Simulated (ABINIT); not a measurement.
```xyz
4
Lattice="0.0000 4.0361 4.0361 4.0361 0.0000 4.0361 4.0361 4.0361 0.0000" Properties=species:S:1:pos:R:3 pbc="T T T"
Ca     2.0181     2.0181     2.0181
Ca     6.0542     6.0542     6.0542
Ca     4.0361     4.0361     4.0361
In     0.0000     0.0000     0.0000
```

Level of theory: LDA (PW92), norm-conserving pseudopotentials (PseudoDojo nc-sr-04 LDA standard) (plane waves; ABINIT 10.0.3).

The set-up and first iterations of an ABINIT log for Ca₃In (Fm-3m, 4 atoms in the cell):

```
 DATASET    1 : space group Fm -3 m (#225); Bravais cF (face-center cubic)

 DATASET    2 : space group Fm -3 m (#225); Bravais cF (face-center cubic)

 -outvars: echo values of preprocessed input variables --------
            acell      1.0786435103E+01  1.0786435103E+01  1.0786435103E+01 Bohr
             ecut      3.60000000E+01 Hartree
           enunit           2
           getden1          0
           getden2          1
             iscf1          7
             iscf2         -2
              ixc           7
           jdtset        1    2
           kptopt1          1
           kptopt2         -9
         kptrlatt        5    0    0      0    5    0      0    0    5
          kptrlen1     5.39321755E+01
          kptrlen2     3.00000000E+01
            natom           4
            nband1         29
            nband2         33
           nbdbuf1          0
           nbdbuf2          2
           ndtset           2
   [... lines left out ...]
                       5.0000000000E-01  5.0000000000E-01  5.0000000000E-01
                       0.0000000000E+00  0.0000000000E+00  0.0000000000E+00
            znucl       20.00000   49.00000

== DATASET  1 ==================================================================

 Exchange-correlation functional for the present dataset will be:
  LDA: Perdew-Wang 92 LSD fit to Ceperley-Alder data - ixc=7
 Citation for XC functional:
  J.P.Perdew and Y.Wang, PRB 45, 13244 (1992)

 Real(R)+Recip(G) space primitive vectors, cartesian coordinates (Bohr,Bohr^-1):
 R(1)=  0.0000000  7.6271614  7.6271614  G(1)= -0.0655552  0.0655552  0.0655552
 R(2)=  7.6271614  0.0000000  7.6271614  G(2)=  0.0655552 -0.0655552  0.0655552
 R(3)=  7.6271614  7.6271614  0.0000000  G(3)=  0.0655552  0.0655552 -0.0655552
 Unit cell volume ucvol=  8.8739874E+02 bohr^3
 Angles (23,13,12)=  6.00000000E+01  6.00000000E+01  6.00000000E+01 degrees

 getcut: wavevector=  0.0000  0.0000  0.0000  ngfft=  60  60  60
         ecut(hartree)=     36.000   => boxcut(ratio)=   2.05948

12 -1012 2 -1 1724                            pspcod,pspxc,lmax,lloc,mmax
     nproj     2     2     2

12 -1012 2 -1 1894                            pspcod,pspxc,lmax,lloc,mmax
     nproj     2     2     2

   2.69972299E+03                                ecore*ucvol(ha*bohr**3)

_setup2: Arith. and geom. avg. npw (full set) are    9151.384    9151.368
--- !BeginCycle
solver: {iscf: 7, nstep: 100, nline: 4, wfoptalg: 0, }
tolerances: {tolvrs: 1.00E-12, }
...

     iter   Etot(hartree)      deltaE(h)  residm     vres2
 ETOT  1  -181.24278389532    -1.812E+02 3.377E-01 3.339E+02
 ETOT  2  -182.25819290435    -1.015E+00 2.239E-02 5.742E+02
 ETOT  3  -182.30157012741    -4.338E-02 1.091E-02 1.100E+02
 ETOT  4  -182.30852678283    -6.957E-03 9.544E-03 2.688E+01
 ETOT  5  -182.31078416223    -2.257E-03 4.631E-03 4.812E-02
```

### Question
How does the run end?

### Answer
The run completes, but one of its two stages misses its tolerance. The self-consistent stage converges in 21 steps. The band-structure stage at fixed density stops after 100 iterations with a largest residual of 7.6e-8, above the strict limit of 1e-12 that was set. Its bands are written, but not converged to that limit. The log goes on:

```
   [... 12 lines left out ...]
 ETOT 18  -182.31082362319     3.723E-12 9.263E-05 7.376E-10
 ETOT 19  -182.31082362319    -7.219E-12 7.336E-05 3.621E-10
 ETOT 20  -182.31082362319     3.524E-12 8.880E-05 3.369E-11
 ETOT 21  -182.31082362320    -1.486E-11 5.617E-05 8.653E-13
 At SCF step   21       vres2   =  8.65E-13 < tolvrs=  1.00E-12 =>converged.

 Cartesian components of stress tensor (hartree/bohr^3)
  sigma(1 1)=  9.48185616E-05  sigma(3 2)= -1.63311210E-14
  sigma(2 2)=  9.48185616E-05  sigma(3 1)=  3.26622405E-14
  sigma(3 3)=  9.48185616E-05  sigma(2 1)= -1.63339394E-14

 ----iterations are completed or convergence reached----

 reduced coordinates (array xred) for    4 atoms
       0.250000000000      0.250000000000      0.250000000000
       0.750000000000      0.750000000000      0.750000000000
       0.500000000000      0.500000000000      0.500000000000
       0.000000000000      0.000000000000      0.000000000000
 cartesian forces (eV/Angstrom) at end:
    1      0.00000000000000    -0.00000000000000    -0.00000000000000
    2     -0.00000000000000     0.00000000000000    -0.00000000000000
    3      0.00000000000000    -0.00000000000000     0.00000000000000
   [... lines left out ...]
 Fermi (or HOMO) energy (hartree) =   0.18256   Average Vxc (hartree)=  -0.33387
 Fermi (or HOMO) energy (eV) =   4.96764   Average Vxc (eV)=  -9.08499
total_energy        : -1.82310823623204E+02
-Cartesian components of stress tensor (GPa)         [Pressure= -2.7897E+00 GPa]
 Unit cell volume ucvol=  8.8739874E+02 bohr^3
   [... lines left out ...]

 scprqt:  WARNING -
  nstep=  100 was not enough non-SCF iterations to converge;
  maximum residual=  7.622E-08 exceeds tolwfr=  1.000E-12

 ----iterations are completed or convergence reached----

 reduced coordinates (array xred) for    4 atoms
       0.250000000000      0.250000000000      0.250000000000
       0.750000000000      0.750000000000      0.750000000000
       0.500000000000      0.500000000000      0.500000000000
       0.000000000000      0.000000000000      0.000000000000

 Calculation completed.
```

The starting cell comes from a database of computed structures (which also holds hypothetical and non-ambient phases and stackings), without a prior relaxation at this level.

The run was DFT, LDA (PW92), plane waves, norm-conserving pseudopotentials (PseudoDojo nc-sr-04 LDA standard). Main settings of its input:

- pseudos: [Ca.upf, In.upf]
- ecut: 36 Ha
- ixc: 7
- occopt: 3
- tsmear: 0.00367493 Ha
- ngkpt: 5 5 5
- nshiftk: 1
- shiftk: 0 0 0
- potentials: PseudoDojo nc-sr-04 LDA standard
- nband: 29
- kptopt: 1
- nstep: 100
